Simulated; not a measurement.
A free zigzag chain of Ge atoms, off equilibrium:

```yaml
crystal:
  lattice:
    - [12.50000, 0.00000, 0.00000]
    - [0.00000, 11.00000, 0.00000]
    - [0.00000, 0.00000, 3.91000]
  atoms:
    - { symbol: Ge, position: [0.44940, 0.50000, 0.00000] }
    - { symbol: Ge, position: [0.55060, 0.50000, 0.50000] }
```

Calculation: PBE (plane waves to 420 eV, PAW). Mesh 1×1×78. No spin polarisation, so a magnetic state wasn't tested. It repeats along c; a and b span vacuum. A hypothetical model. Values not marked SOC lack spin–orbit coupling. Fermi–Dirac width 0.02 eV.

Q: What forces act on the atoms (eV/Å, in the order given)?

A: 
```json
[
 {"atom": "Ge1", "Fx": "-0.206", "Fy": "0.000", "Fz": "0.000"},
 {"atom": "Ge2", "Fx": "0.206", "Fy": "0.000", "Fz": "0.000"}
]
```
